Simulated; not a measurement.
## Unnamed-code run on PtAu (R-3m, 2 atoms in the cell): self-consistent single point

Method: LDA (PW92), PAW files made with PBE (plane waves; the unnamed code).

Input as run:

Unnamed-code input:
```yaml
crystal:
  lattice:
    - [1.409650, 0.813862, 4.753407]
    - [-1.409650, 0.813862, 4.753407]
    - [0.000000, -1.627724, 4.753407]
  atoms:
    - { symbol: Pt, position: [0.500000, 0.500000, 0.500000] }
    - { symbol: Au, position: [0.000000, 0.000000, 0.000000] }
basis:
  ecutwfc: 30.9 Ry
kpoints:
  mp_grid: { grid: [11, 11, 11] }
hamiltonian:
  xc: lda
  pseudopotentials: { paw: { folder: ./paw }, kind: paw }
scf:
  occupations: { method: fermi_dirac, width: 0.0037 Ry }
output:
  forces: true
  eigenvalues: true
  stress: true
```

The program printed (abridged):

```
WARN dft: RAYON_NUM_THREADS=1 ignored (pool sized by the plan → 1); use --threads N
basis.fft_grid_basis auto: the FFT boxes are laid along the combinations [[1, 0, -1], [0, 1, -1], [0, 0, 1]] of the cell's own vectors, 2.819, 2.819 and 5.024 …
Pseudopotentials: kind: paw
Pseudopotential: Pt, paw, valence charge 18
Pseudopotential: Au, paw, valence charge 19
Crystal: 2 atoms, lattice volume = 32.720 Å³
Basis set: ecut = 420.4159175005146 eV, 663 PW (Γ), FFT grids on a1−a3, a2−a3, a3
Bands: 23, of which v1, the nominal top of the filled ones, is band 19 counted from 1 (18 counted from 0)
Symmetry: 12 space group operations
Space group: R-3m (ITA 166), of the structure as read, at distance tolerance 3.2e-5 Å
k-points: 146 of 1331
PAW frozen core: Pt, regenerated for the run's functional, and the local potential with it
PAW frozen core: Au, regenerated for the run's functional, and the local potential with it
Initial density: superposition of atomic densities (chi_scale 0.1, normalization cell, long waves kept (reshape's long-wave potential 0.01 eV rms))
Initial wavefunctions: pseudopotential atomic-orbital guess
Eigensolver: davidson
Functional: x = slater, c = lda
SCF iter   1: F=—  HF=-25114.790854 eV  |F-HF|=—  |Δ(HF+E_count)|=         —  Δρ=1.49e-1  dr2=1.59e1  ethr=3.10e-3  ⟨swp⟩=4.4  Hψ=12738  notcnv=0
all-band conjugate gradients solve this SCF's bands
preconditioner: auto → Kerker (q_TF=auto, 2.785 Å⁻¹)
SCF iter   2: F=—  HF=-25113.247438 eV  |F-HF|=—  |Δ(HF+E_count)|=    1.54e0  Δρ=7.11e-2  dr2=4.23e0  ethr=3.10e-3  ⟨swp⟩=2.4  Hψ=6661  notcnv=0  defer=26
SCF iter   3: F=—  HF=-25112.647329 eV  |F-HF|=—  |Δ(HF+E_count)|=   6.00e-1  Δρ=1.79e-2  dr2=3.58e-1  ethr=3.10e-3  ⟨swp⟩=2.3  Hψ=5419  notcnv=0  defer=26
SCF iter   4: F=—  HF=-25112.575356 eV  |F-HF|=—  |Δ(HF+E_count)|=   7.20e-2  Δρ=5.49e-3  dr2=4.16e-2  ethr=9.67e-4  ⟨swp⟩=2.1  Hψ=4761  notcnv=0  defer=28
SCF iter   5: F=—  HF=-25112.567283 eV  |F-HF|=—  |Δ(HF+E_count)|=   8.07e-3  Δρ=1.81e-3  dr2=2.34e-3  ethr=1.12e-4  ⟨swp⟩=2.1  Hψ=4163  notcnv=0  defer=28
SCF iter   6: F=—  HF=-25112.566752 eV  |F-HF|=—  |Δ(HF+E_count)|=   5.31e-4  Δρ=4.02e-4  dr2=6.78e-5  ethr=6.32e-6  ⟨swp⟩=1.5  Hψ=3762  notcnv=0  defer=28
SCF iter   7: F=—  HF=-25112.566753 eV  |F-HF|=—  |Δ(HF+E_count)|=   7.91e-7  Δρ=6.41e-5  dr2=9.96e-7  ethr=1.83e-7  ⟨swp⟩=2.0  Hψ=4285  notcnv=0  defer=28
SCF iter   8: F=-25112.566753 eV  HF=-25112.566753 eV  |F-HF|=5.19e-8  |Δ(HF+E_count)|=   1.22e-8  Δρ=1.49e-5  dr2=8.08e-8  ethr=2.70e-10  ⟨swp⟩=6.7  Hψ=14177  notcnv=0
SCF 1 converged in 8 iterations: F = -25112.566753 eV  dr2 = 8.08e-8
SCF converged after 8 iterations
Free energy (F): -25112.566753 eV
Harris-Foulkes:  -25112.566753 eV  (|F-HF|=5.19e-8)
Internal energy: -25112.553352 eV  (E = F + TS)
E sigma→0 (E₀):  -25112.560053 eV
Entropy (-TS):   -0.013401 eV (-6.700 meV/atom)
Fermi energy:    20.597609 eV
--- Per-component energies (eV) ---
  E_band       = -369.038137
  E_kinetic    = 1174.331384
  E_local      = -3191.935329  (includes V_loc(G=0)·N_el)
  E_nonlocal   = 316.376066
  E_hartree    = 1294.486436
  E_xc         = -444.692014
  E_vxc        = -531.783195  (∫ρ·V_xc dr)
  E_paw        = -18654.366537  (= ΣΔE_a)
  E_vpaw       = -724.993821  (= ΣTr[D̂ρ^β])
  E_aug_tail   = 0.002672  (compensation charges beyond the density's cutoff)
  E_ewald      = -5607.742686
  E_core_change = 0.986654  (= ΣΔE_core)
  E_smearing   = -0.013401  (= −TS)
  E_closure    = -0.000000  (closes the sum)
  Σ components = -25112.566753   (vs F -25112.566753, Δ=0.00e0)
--- Forces (eV/Å), atoms counted from 1 ---
  atom   1  Pt    -0.00000000     0.00000000     0.00000000
  atom   2  Au     0.00000000     0.00000000     0.00000000
  max |Σ_I F_I| component: 6.73e-29 eV/Å
--- Stress (GPa, compression-positive) ---
       -9.593813       0.000000       0.000000
        0.000000      -9.593813      -0.000000
        0.000000       0.000000     -11.802330
  P = ⅓ Tr σ = -10.3300 GPa (-103.300 kbar)
  The stress holds the Pulay correction. Without it, at fixed plane waves, as pw.x and ABINIT print it: P = -10.3749 GPa
--- Band table (eV; the first three rows and the last of 146) ---
  k-point 0: bands = ["-84.7655", "-77.4252", "-36.0120", "-35.8917", "-35.8917", "-31.3662", "-31.3662", "-31.3562", "11.0376", "13.6671", "16.3235", "16.3235", "16.7046", "17.1960", "17.1960", "18.5998", "18.5998", "20.0366", "20.3410", "20.3410", [...]
  k-point 1: bands = ["-84.7646", "-77.4238", "-36.0096", "-35.9095", "-35.8962", "-31.3904", "-31.3722", "-31.3536", "11.3237", "13.9058", "16.1975", "16.5013", "16.8109", "17.0004", "17.2875", "18.3196", "18.6841", "19.0024", "20.2596", "21.7437", [...]
  k-point 2: bands = ["-84.7622", "-77.4201", "-36.0033", "-35.9570", "-35.9081", "-31.4551", "-31.3883", "-31.3465", "12.1298", "14.5084", "15.9417", "16.4556", "16.9945", "17.0512", "17.4694", "17.7549", "18.3750", "19.0182", "20.0436", "23.0825", [...]
  k-point 145: bands = ["-84.7646", "-77.4238", "-36.0069", "-35.9095", "-35.8961", "-31.3904", "-31.3723", "-31.3583", "12.7972", "13.3893", "15.9491", "16.2359", "16.6352", "16.8700", "17.7261", "17.9501", "18.0797", "18.3813", "19.8161", [...]
```

The run converged in 8 iterations.

The starting cell comes from a database of computed structures (which also holds hypothetical and non-ambient phases and stackings), without a prior relaxation at this level. Spin-orbit coupling is off. Spin polarisation is off. With a pressure of about -10 GPa the cell is away from its equilibrium volume at this level. The unnamed code's pressure includes its estimate of the finite-basis (Pulay) stress.
